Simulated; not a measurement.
# Worked example: self-consistent single point of CsI (P4mm, 2 atoms in the cell) in the unnamed code

Method of the run: PBEsol, default PAW files made with PBE (plane waves; the unnamed code).

Input as run:

Unnamed-code input:
```yaml
crystal:
  lattice:
    - [4.556290, 0.000000, 0.000000]
    - [0.000000, 4.556290, 0.000000]
    - [0.000000, 0.000000, 4.556290]
  atoms:
    - { symbol: Cs, position: [0.000000, 0.000000, 0.010974] }
    - { symbol: I, position: [0.500000, 0.500000, 0.500000] }
basis:
  ecutwfc: 420.0
kpoints:
  mp_grid: { grid: [6, 6, 6] }
hamiltonian:
  xc: pbesol
  pseudopotentials: { kind: paw }
scf:
  occupations: { method: fermi_dirac, width: 0.01 }
output:
  forces: true
  eigenvalues: true
  stress: true
```

Output (repeated stretches shortened):

```
WARN dft: RAYON_NUM_THREADS=1 ignored (pool sized by the plan → 1); use --threads N
Pseudopotentials: kind: paw
Pseudopotential: Cs, paw, valence charge 9
Pseudopotential: I, paw, valence charge 17
Crystal: 2 atoms, lattice volume = 94.588 Å³
Basis set: ecut = 420 eV, 1839 PW (Γ), exchange–correlation on 64×64×64 points (8 copies of the dense FFT grid, shifted against one another)
Bands: 17, of which v1, the nominal top of the filled ones, is band 13 counted from 1 (12 counted from 0)
Symmetry: 8 space group operations
Space group: P4mm (ITA 99), of the structure as read, at distance tolerance 4.6e-5 Å
k-points: 40 of 216 (time reversal used)
PAW frozen core: Cs, regenerated for the run's functional, and the local potential with it
PAW frozen core: I, regenerated for the run's functional, and the local potential with it
Initial density: superposition of atomic densities (neutral atoms: chi_scale 0, normalization atom), corrected by the library's trained network
Initial wavefunctions: pseudopotential atomic-orbital guess
Eigensolver: davidson
Functional: x = pbesol(κ = 0.804, μ = 0.12345679012345678), c = pbesol(β = 0.046)
SCF iter   1: F=—  HF=-13021.167655 eV  |F-HF|=—  |Δ(HF+E_count)|=         —  Δρ=1.65e-3  dr2=3.30e-3  ethr=1.77e-3  ⟨swp⟩=9.5  Hψ=4161  notcnv=0
all-band conjugate gradients solve this SCF's bands
preconditioner: auto → Resta (q_TF=auto, 2.200 Å⁻¹)
SCF iter   2: F=—  HF=-13021.167772 eV  |F-HF|=—  |Δ(HF+E_count)|=   1.18e-4  Δρ=8.53e-4  dr2=7.27e-4  ethr=1.27e-5  ⟨swp⟩=3.5  Hψ=1715  notcnv=0
SCF iter   3: F=—  HF=-13021.168214 eV  |F-HF|=—  |Δ(HF+E_count)|=   4.42e-4  Δρ=2.40e-4  dr2=6.63e-5  ethr=2.80e-6  ⟨swp⟩=2.2  Hψ=969  notcnv=0
SCF iter   4: F=—  HF=-13021.168285 eV  |F-HF|=—  |Δ(HF+E_count)|=   7.18e-5  Δρ=3.33e-5  dr2=9.58e-7  ethr=2.55e-7  ⟨swp⟩=2.0  Hψ=1116  notcnv=0
iter 5 did not close the SCF: its close was put off for the readings that it lacked (scf_convergence_deferred on its scf_iter line)
SCF iter   5: F=-13021.168287 eV  HF=-13021.168287 eV  |F-HF|=6.58e-8  |Δ(HF+E_count)|=   1.57e-6  Δρ=5.30e-6  dr2=2.65e-8  ethr=3.69e-9  ⟨swp⟩=2.6  Hψ=1127  notcnv=0
SCF iter   6: F=-13021.168287 eV  HF=-13021.168287 eV  |F-HF|=5.40e-10  |Δ(HF+E_count)|=   7.40e-8  Δρ=1.80e-6  dr2=2.64e-9  ethr=1.02e-10  ⟨swp⟩=4.1  Hψ=3177  notcnv=0
SCF 1 converged in 6 iterations: F = -13021.168287 eV  dr2 = 2.64e-9
SCF converged after 6 iterations
Free energy (F): -13021.168287 eV
Harris-Foulkes:  -13021.168287 eV  (|F-HF|=5.40e-10)
Internal energy: -13021.168287 eV  (E = F + TS)
E sigma→0 (E₀):  -13021.168287 eV
Fermi energy:    5.799278 eV
--- Per-component energies (eV) ---
  E_band       = -435.466408
  E_kinetic    = 331.915042
  E_local      = -2442.749548  (includes V_loc(G=0)·N_el)
  E_nonlocal   = -57.109393
  E_hartree    = 1213.837629
  E_xc         = -300.289926
  E_vxc        = -255.164568  (∫ρ·V_xc dr)
  E_paw        = -9720.794777  (= ΣΔE_a)
  E_vpaw       = -440.034196  (= ΣTr[D̂ρ^β])
  E_aug_tail   = 0.000019  (compensation charges beyond the density's cutoff)
  E_ewald      = -2046.533635
  E_core_change = 0.556302  (= ΣΔE_core)
  E_smearing   = -0.000000  (= −TS)
  E_closure    = 0.000000  (closes the sum)
  Σ components = -13021.168287   (vs F -13021.168287, Δ=0.00e0)
--- Forces (eV/Å), atoms counted from 1 ---
  atom   1  Cs     0.00000000     0.00000000    -0.03301215
  atom   2  I     -0.00000000     0.00000000     0.03310501
  max |Σ_I F_I| component: 9.29e-5 eV/Å
--- Stress (GPa, compression-positive) ---
       -0.372997       0.000000       0.000000
        0.000000      -0.372997       0.000000
        0.000000       0.000000      -0.376226
  P = ⅓ Tr σ = -0.3741 GPa (-3.741 kbar)
  The stress holds the Pulay correction. Without it, at fixed plane waves, as pw.x and ABINIT print it: P = -0.3830 GPa
--- Band table (eV; the first three rows and the last of 40) ---
  k-point 0: bands = ["-38.9491", "-38.9491", "-38.9491", "-38.9477", "-38.9476", "-16.4101", "-6.7797", "-3.0896", "-3.0896", "-3.0892", "3.8379", "3.8391", "3.8391", "7.6631", "8.0131", "8.0184", "11.7071"]
  k-point 1: bands = ["-38.9491", "-38.9491", "-38.9491", "-38.9477", "-38.9476", "-16.4036", "-6.7818", "-3.1322", "-3.0729", "-3.0729", "3.3473", "3.8007", "3.8007", "8.1798", "8.2487", "8.6440", "11.6035"]
  k-point 2: bands = ["-38.9491", "-38.9491", "-38.9491", "-38.9477", "-38.9475", "-16.3906", "-6.7884", "-3.2049", "-3.0390", "-3.0390", "2.6177", "3.7211", "3.7211", "8.6419", "9.4344", "9.9672", "11.3077"]
  k-point 39: bands = ["-38.9492", "-38.9492", "-38.9492", "-38.9474", "-38.9473", "-16.3388", "-6.4989", "-3.3529", "-3.3529", "-3.3526", "2.5827", "2.5833", "2.5833", "11.0068", "11.0068", "11.0191", "11.7851"]
```

The run converged in 6 iterations.

The starting cell has typed, rounded lattice constants, without a prior relaxation at this level. Its lattice was rescaled by up to half a per cent. One atom was moved a little off its site on purpose. Spin-orbit coupling is off. The unnamed code's pressure includes its estimate of the finite-basis (Pulay) stress.
